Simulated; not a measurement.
Structures of equal composition on the (000-1) surface of 4H silicon carbide (C plane on top): (√3x√3)R30° Au adatom at H3; (√3x√3)R30° Au adatom at T4. The slabs share one bottom face, and each structure is named by its start. These are constructed structures in small cells; real faces may alloy, dewet or reconstruct in larger ones, and not all known structures of the face are among them. Slabs of about 11 Å, Fermi-Dirac smearing of 0.025 eV. Bottom of the slabs: H caps. Relaxed from the named starts with such symmetry as they have, on meshes of like density; energies extrapolated to zero smearing; spin only where a row says so; no spin-orbit coupling, no U. Brackets mark spin-polarised runs, whose order is one that fits the cell. Where a second, spin-polarised start was run, the lower counts.

These are r2SCAN, at the PBE geometry (plane waves to 500 eV, PAW) values and carry that method's errors.

Problem. Rank these by energy per 1x1 cell (lowest first), as r2SCAN, at the PBE geometry gives it.

Solution. (√3x√3)R30° Au adatom at H3 (0.000 eV, no gap on the mesh), (√3x√3)R30° Au adatom at T4 (0.027 eV, no gap on the mesh)
